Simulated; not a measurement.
## CsSnI3: x(Mo) = 0.5, 10 atoms, P4/mmm (arrangement A)

The reference is CsSnI3 in the cubic perovskite structure (space group Pm-3m, No. 221; a = 6.271 Å).

The other end (x = 1) is CsMoI3 in the cubic perovskite structure (space group Pm-3m, No. 221; ferromagnetic; a hypothetical phase, not in the database extracts checked): 40.81 Å³/atom, gap zero; this end may not be an ambient phase.

Modification: Mo replaces 50.0 % of the Sn, ordered in a cell of 10 atoms (starting symmetry P4/mmm) and fully relaxed.

The values are results of an electronic-structure code, PBE, PAW, cutoff 420 eV, spin-orbit coupling left out, not measurements. Settings: 6×6×8 k-points, 0.05 eV Fermi–Dirac smearing, for the changed cell.

- Volume per atom = 45.03 Å³ (base 49.33 Å³)
- Density = 4.58 g/cm³ (base 4.26 g/cm³)
- Shortest interatomic distance = 287.8 pm (base 313.6 pm)
- Band gap = zero (base 0.45 eV)
- Magnetic state = ferromagnetic (base not spin-polarised)
- Largest site moment = 2.90 μB (base 0.00 μB)
- Mixing energy = +0.01 eV/atom (to 0.01 eV only: unlike meshes or grids) (against an end that may be hypothetical)
- Deviation of the volume from the linear (Vegard-type) interpolation = -0.1 %

Other magnetic orders, which the real material may have, were not ruled out. These are small ordered cells, not random alloys; other orderings at the same x differ. With I present, leaving out spin-orbit coupling can change the band edges. Whether these cells are dynamically stable was not tested. Many cubic perovskites are stable only at high temperature; tilts and polar distortions were not tested.
